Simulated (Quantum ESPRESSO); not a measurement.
Output of a Quantum ESPRESSO run (abridged):

```
     Message from routine setup:
     using ibrav=0 with symmetry is DISCOURAGED, use correct ibrav instead
     G-vector sticks info
     --------------------
     sticks:   dense  smooth     PW     G-vecs:    dense   smooth      PW
     Sum        2373    2373    759                50023    50023    9035

     bravais-lattice index     =            0
     lattice parameter (alat)  =       9.7491  a.u.
     unit-cell volume          =     470.8274 (a.u.)^3
     number of atoms/cell      =            4
     number of atomic types    =            2
     number of electrons       =        49.00
     number of Kohn-Sham states=           30
     kinetic-energy cutoff     =      85.0000  Ry
     charge density cutoff     =     340.0000  Ry
     scf convergence threshold =      1.0E-09
     mixing beta               =       0.7000
     number of iterations used =            8  plain     mixing
     Exchange-correlation= SLA  PW   NOGX NOGC
                           (   1   4   0   0   0   0   0)

     crystal axes: (cart. coord. in units of alat)
               a(1) = (  -0.390310   0.390310   0.833856 )
               a(2) = (   0.390310  -0.390310   0.833856 )
               a(3) = (   0.390310   0.390310  -0.833856 )

     reciprocal axes: (cart. coord. in units 2 pi/alat)
               b(1) = (  0.000000  1.281033  0.599624 )
               b(2) = (  1.281033  0.000000  0.599624 )
               b(3) = (  1.281033  1.281033  0.000000 )

     ./Ti.upf
     Pseudo is Norm-conserving + core correction, Zval = 12.0
     Using radial grid of 1568 points,  6 beta functions with:

     ./In.upf
     Pseudo is Norm-conserving + core correction, Zval = 13.0
     Using radial grid of 1894 points,  6 beta functions with:

     atomic species   valence    mass     pseudopotential
     Ti               12.00    47.86700     Ti( 1.00)
     In               13.00   114.81800     In( 1.00)

     16 Sym. Ops., with inversion, found

   Cartesian axes

     site n.     atom                  positions (alat units)
         1        Ti     tau(   1) = (   0.0000000   0.3903099   0.4169282  )
         2        Ti     tau(   2) = (   0.3903099   0.0000000   0.4169282  )
         3        Ti     tau(   3) = (   0.0000000   0.0000000   0.8338563  )
         4        In     tau(   4) = (   0.0000000   0.0000000   0.0000000  )

     number of k points=    59  Fermi-Dirac smearing, width (Ry)=  0.0073
                       cart. coord. in units 2pi/alat
        k(    1) = (   0.0000000   0.0000000   0.0000000), wk =   0.0039062
        k(    2) = (   0.1601292   0.1601292   0.0000000), wk =   0.0156250
        k(    3) = (   0.3202583   0.3202583   0.0000000), wk =   0.0156250
   [... 56 lines left out ...]

     Dense  grid:    50023 G-vectors     FFT dimensions: (  60,  60,  60)

     Initial potential from superposition of free atoms

     starting charge      48.9931, renormalised to      49.0000

     Self-consistent Calculation

     iteration #  1     ecut=    85.00 Ry     beta= 0.70
     Davidson diagonalization with overlap
     ethr =  1.00E-02,  avg # of iterations =  2.4

     Threshold (ethr) on eigenvalues was too large:
     Diagonalizing with lowered threshold

     Davidson diagonalization with overlap
     ethr =  2.06E-04,  avg # of iterations =  5.5

     total energy              =    -488.57667897 Ry
     estimated scf accuracy    <       0.14604341 Ry

     iteration #  2     ecut=    85.00 Ry     beta= 0.70
     Davidson diagonalization with overlap
     ethr =  2.98E-04,  avg # of iterations =  6.1

     total energy              =    -488.46031967 Ry
     estimated scf accuracy    <       0.83979152 Ry

     iteration #  3     ecut=    85.00 Ry     beta= 0.70
     Davidson diagonalization with overlap
     ethr =  2.98E-04,  avg # of iterations =  8.4

     total energy              =    -488.58498398 Ry
     estimated scf accuracy    <       0.75314414 Ry

   [... 12 blocks of this kind left out ...]

     iteration # 16     ecut=    85.00 Ry     beta= 0.70
     Davidson diagonalization with overlap
     ethr =  8.78E-12,  avg # of iterations =  6.9

     total energy              =    -488.63063000 Ry
     estimated scf accuracy    <          1.8E-09 Ry

     iteration # 17     ecut=    85.00 Ry     beta= 0.70
     Davidson diagonalization with overlap
     ethr =  3.76E-12,  avg # of iterations =  1.3

     End of self-consistent calculation

          k = 0.0000 0.0000 0.0000 (  6239 PWs)   bands (ev):

   -42.3530 -42.2433 -42.1726 -19.0881 -18.9848 -18.9848 -18.9717 -18.9717
   -18.8417 -18.6154 -18.5725 -18.5725  -0.3182  -0.3105  -0.2731  -0.2482
    -0.2482   5.5302  11.5448  11.6381  12.6084  12.6084  12.8819  13.5735
    14.1230  14.1230  14.3603  15.4021  15.5978  15.6249

          k = 0.1601 0.1601 0.0000 (  6232 PWs)   bands (ev):

   -42.3466 -42.2415 -42.1804 -19.0825 -19.0135 -18.9879 -18.9746 -18.9104
   -18.8203 -18.6399 -18.6195 -18.5681  -0.3115  -0.2894  -0.2593  -0.2547
    -0.2481   5.8427  11.6682  11.7854  12.0292  12.5169  13.1025  13.7669
    13.8497  13.8530  14.1856  15.3644  15.6251  15.7472

   [... 57 blocks of this kind left out ...]

     the Fermi energy is    13.7921 ev

!    total energy              =    -488.63063000 Ry
     estimated scf accuracy    <          6.8E-10 Ry
     smearing contrib. (-TS)   =      -0.01020589 Ry
     internal energy E=F+TS    =    -488.62042411 Ry

     The total energy is F=E-TS. E is the sum of the following terms:
     one-electron contribution =    -137.04398433 Ry
     hartree contribution      =      93.75650639 Ry
     xc contribution           =     -91.39095763 Ry
     ewald contribution        =    -353.94198854 Ry

     convergence has been achieved in  17 iterations

     Forces acting on atoms (cartesian axes, Ry/au):

     atom    1 type  1   force =     0.00000000    0.00000000    0.00000000
   [... zero for the other atoms too ...]

     Total force =     0.000000     Total SCF correction =     0.000000

          total   stress  (Ry/bohr**3)                   (kbar)     P=      -39.69
  -0.00027944   0.00000000  -0.00000000          -41.11        0.00       -0.00
   0.00000000  -0.00027944  -0.00000000            0.00      -41.11       -0.00
  -0.00000000  -0.00000000  -0.00025061           -0.00       -0.00      -36.87

   JOB DONE.
```

**Question.** What input produced this log?

**Answer.** Other spellings and defaults could give the same log, and not every line can be read from it. The input that was run (DFT, LDA (PW92), plane waves, PseudoDojo standard norm-conserving (LDA) pseudopotentials):

```fortran
&control
  calculation = 'scf'
  prefix = 'Ti3In'
  outdir = './work'
  pseudo_dir = './'
  tprnfor = .true.
  tstress = .true.
/
&system
  ibrav = 0
  celldm(1) = 9.7490839090
  nat = 4
  ntyp = 2
  ecutwfc = 85
  occupations = 'smearing'
  smearing = 'fd'
  degauss = 0.0073499
/
&electrons
  conv_thr = 1.0d-9
/
ATOMIC_SPECIES
Ti    47.8670  Ti.upf
In   114.8180  In.upf
CELL_PARAMETERS alat
  -0.3903098895     0.3903098895     0.8338563308
   0.3903098895    -0.3903098895     0.8338563308
   0.3903098895     0.3903098895    -0.8338563308
ATOMIC_POSITIONS angstrom
Ti    0.0000000000    2.0136060000    2.1509295000
Ti    2.0136060000    0.0000000000    2.1509295000
Ti    0.0000000000    0.0000000000    4.3018590000
In    0.0000000000    0.0000000000    0.0000000000
K_POINTS automatic
8 8 8  0 0 0
```

The starting cell comes from a database of computed structures (which also holds hypothetical and non-ambient phases and stackings), without a prior relaxation at this level. Its lattice was rescaled by a random factor within 2.5 % of one. Spin polarisation is off. With a pressure of about -4 GPa the cell is away from its equilibrium volume at this level.
